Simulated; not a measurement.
**A computed series for BN: response to strain**

The reference is BN in the wurtzite structure (space group P6_3mc, No. 186).

```
CELL_PARAMETERS angstrom
      2.55452     0.00000     0.00000
     -1.27726     2.21228     0.00000
      0.00000     0.00000     4.22456
ATOMIC_POSITIONS crystal
  B  0.33333 0.66667 0.00019
  B  0.66667 0.33333 0.50019
  N  0.33333 0.66667 0.37481
  N  0.66667 0.33333 0.87481
```

Cartesian axes are those of the cell as printed.

Strains are applied to the cell and any free atomic positions relax.

Level of theory: PBE, scalar-relativistic without spin-orbit coupling.

Candidates:
(a) uniaxial strain ε_zz = −1.20 %
(b) uniaxial strain ε_zz = −0.60 %
(c) uniaxial strain ε_zz = −1.80 %

Notes on the quantities. energy relative to the base: free energy F.

**Question.** Order them by energy relative to the base, highest first.

**Answer.** (c) uniaxial strain ε_zz = −1.80 % (+6.4 meV/atom), (a) uniaxial strain ε_zz = −1.20 % (+2.8 meV/atom), (b) uniaxial strain ε_zz = −0.60 % (+0.7 meV/atom)

Stability against distortions was not tested.
